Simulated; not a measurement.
Step 3 of the relaxation of Al on the Si site + 1 H in 2H silicon carbide, charge 0: positions (Å) and forces (eV/Å). Calculation: PBE, PAW (plane waves to 420 eV). 2×2×2 shifted k-points, no spin polarisation. The relaxation began from host sites, with small random moves. Other starts of this defect can end lower.

```
97
Lattice="9.2765 0.0000 0.0000 0.0000 10.7116 0.0000 0.0000 0.0000 10.1479" Properties=species:S:1:pos:R:3:forces:R:3 pbc="T T T"
Al    -0.0038     1.2975     0.1699   -0.0153   -0.1893    0.0877
Si     0.0007     3.5633     2.5372   -0.0281    0.0311    0.0299
Si     1.5569     0.8876     2.5828   -0.0277    0.0145    0.0247
Si     1.5882     4.5356     0.0014   -0.0294    0.0634   -0.0208
C     -0.0014     1.7677     2.0337    0.0264   -0.0075    0.0181
C     -0.0011     3.5828     4.4503    0.0316   -0.0309   -0.0197
C      1.5549     0.8870     4.4783    0.0065    0.0122    0.0144
C      1.5462     4.4664     1.9017    0.0092   -0.0395    0.0042
Si    -0.0006     1.7902     5.0886    0.0012    0.0057   -0.0377
Si    -0.0001     3.6175     7.5457   -0.0115    0.1105    0.0175
Si     1.5551     0.8886     7.6207    0.0184    0.0000   -0.0528
Si     1.5532     4.4735     5.0595   -0.0130    0.0250    0.0367
C     -0.0008     1.8010     7.0095    0.0049   -0.0259    0.0340
C      0.0004     3.8646     9.4210   -0.0211   -0.1787    0.0286
C      1.6487     0.8148     9.4891   -0.0410   -0.0230   -0.0328
C      1.5597     4.4841     6.9563    0.0289   -0.0205   -0.0068
Si    -0.0002     7.1551    -0.0036   -0.0041   -0.0626    0.0398
Si     0.0007     8.9267     2.5364   -0.0158   -0.0430    0.0284
Si     1.5464     6.2519     2.5347   -0.0137    0.0507   -0.0013
Si     1.5910     9.7763    -0.0079    0.0666    0.0214   -0.0033
C     -0.0011     7.1426     1.9024    0.0222    0.0027   -0.0078
C     -0.0001     8.9281     4.4428    0.0120    0.0460   -0.0127
C      1.5469     6.2579     4.4373    0.0119   -0.0123   -0.0173
C      1.5504     9.8167     1.9094   -0.0253    0.0380   -0.0198
Si     0.0002     7.1456     5.0710   -0.0186   -0.0123   -0.0131
Si     0.0014     8.9306     7.6116   -0.0348   -0.0198   -0.0250
Si     1.5529     6.2635     7.6022    0.0052   -0.0120    0.0000
Si     1.5483     9.8141     5.0841   -0.0102   -0.0222   -0.0289
C     -0.0009     7.1456     6.9787    0.0218    0.0182    0.0171
C      0.0010     8.9330     9.5207   -0.0199    0.0190   -0.0016
C      1.5654     6.2935     9.5113    0.0192    0.0661   -0.0088
C      1.5462     9.8151     6.9802    0.0006    0.0129    0.0383
Si     3.0870     1.7779     0.0086    0.0428   -0.0021   -0.0182
Si     3.0928     3.5674     2.5361    0.0011    0.0558    0.0072
Si     4.6372     0.8980     2.5431    0.0268   -0.0551   -0.0018
Si     4.6362     4.4527    -0.0034    0.0402   -0.0046   -0.0014
C      3.0881     1.7841     1.9189   -0.0231   -0.0004   -0.0472
C      3.0936     3.5723     4.4400   -0.0123   -0.0353   -0.0164
C      4.6377     0.8961     4.4483   -0.0125    0.0059   -0.0035
C      4.6378     4.4611     1.9034   -0.0066   -0.0171   -0.0110
Si     3.0964     1.7883     5.0856   -0.0004    0.0147   -0.0126
Si     3.0900     3.5737     7.6073   -0.0075    0.0504   -0.0082
Si     4.6369     0.9037     7.6250    0.0107    0.0051   -0.0095
Si     4.6379     4.4644     5.0716    0.0158    0.0033    0.0105
C      3.0945     1.7929     6.9838   -0.0130   -0.0110    0.0342
C      3.0815     3.5710     9.5164   -0.0049   -0.0423    0.0115
C      4.6355     0.9096     9.5302    0.0138   -0.0085    0.0018
C      4.6388     4.4654     6.9788   -0.0286   -0.0092   -0.0056
Si     3.1131     7.1463    -0.0005    0.0159   -0.0419    0.0082
Si     3.0959     8.9270     2.5406    0.0351   -0.0381    0.0048
Si     4.6387     6.2452     2.5362   -0.0070    0.0142    0.0049
Si     4.6387     9.8331     0.0009   -0.0031    0.0114    0.0284
C      3.0965     7.1412     1.9065   -0.0197    0.0116   -0.0186
C      3.0948     8.9279     4.4444   -0.0016    0.0276    0.0185
C      4.6379     6.2483     4.4403   -0.0011   -0.0101    0.0122
C      4.6391     9.8228     1.9097   -0.0179    0.0205   -0.0140
Si     3.0952     7.1452     5.0701   -0.0030   -0.0196   -0.0257
Si     3.0975     8.9296     7.6088    0.0083   -0.0229    0.0011
Si     4.6375     6.2486     7.6055    0.0191   -0.0117    0.0212
Si     4.6368     9.8255     5.0784    0.0268   -0.0157   -0.0276
C      3.0975     7.1475     6.9730    0.0013    0.0295    0.0186
C      3.1235     8.9061     9.5148   -0.0020   -0.0027   -0.0226
C      4.6377     6.2310     9.5136   -0.0053   -0.0049    0.0009
C      4.6386     9.8296     6.9837   -0.0207    0.0184    0.0111
Si     6.1861     1.7746     0.0067   -0.0196    0.0438   -0.0273
Si     6.1824     3.5684     2.5358    0.0136    0.0210    0.0101
Si     7.7189     0.8887     2.5824   -0.0071    0.0042    0.0478
Si     7.6874     4.5344     0.0034    0.0288    0.0001   -0.0352
C      6.1874     1.7844     1.9169    0.0086   -0.0100   -0.0213
C      6.1833     3.5716     4.4402   -0.0191   -0.0185   -0.0264
C      7.7200     0.8874     4.4792    0.0016    0.0007   -0.0074
C      7.7297     4.4663     1.9040    0.0012   -0.0295   -0.0231
Si     6.1781     1.7882     5.0855    0.0087    0.0182   -0.0050
Si     6.1854     3.5741     7.6072    0.0171    0.0292    0.0117
Si     7.7186     0.8869     7.6153   -0.0073    0.0184   -0.0144
Si     7.7233     4.4736     5.0598   -0.0101    0.0292    0.0378
C      6.1796     1.7937     6.9838    0.0024   -0.0257    0.0139
C      6.1927     3.5694     9.5158   -0.0012   -0.0173    0.0369
C      7.6245     0.8126     9.4824    0.0283   -0.0171    0.0446
C      7.7154     4.4829     6.9570   -0.0017    0.0008   -0.0182
Si     6.1630     7.1442    -0.0005   -0.0112   -0.0199    0.0017
Si     6.1811     8.9272     2.5406   -0.0300   -0.0330    0.0175
Si     7.7295     6.2525     2.5355    0.0143    0.0333   -0.0024
Si     7.6845     9.7757    -0.0090   -0.0469    0.0162   -0.0201
C      6.1807     7.1418     1.9064    0.0002   -0.0002   -0.0204
C      6.1809     8.9285     4.4452   -0.0079    0.0149   -0.0001
C      7.7287     6.2581     4.4374    0.0004   -0.0101   -0.0056
C      7.7264     9.8176     1.9089    0.0342    0.0309   -0.0203
Si     6.1802     7.1448     5.0702    0.0161   -0.0052   -0.0166
Si     6.1784     8.9289     7.6077    0.0199   -0.0163    0.0044
Si     7.7234     6.2626     7.6026   -0.0201   -0.0116   -0.0017
Si     7.7286     9.8134     5.0824   -0.0124   -0.0148    0.0101
C      6.1792     7.1476     6.9736   -0.0257    0.0059    0.0079
C      6.1536     8.9042     9.5130   -0.0182    0.0042    0.0065
C      7.7109     6.2911     9.5117   -0.0104    0.0869   -0.0113
C      7.7306     9.8138     6.9799    0.0107    0.0047    0.0070
H      0.0142     2.8651    -0.3369    0.0181    0.1126   -0.0419
```

The cell's energy here lies 0.24 eV above the relaxed end, reached after 15 steps.
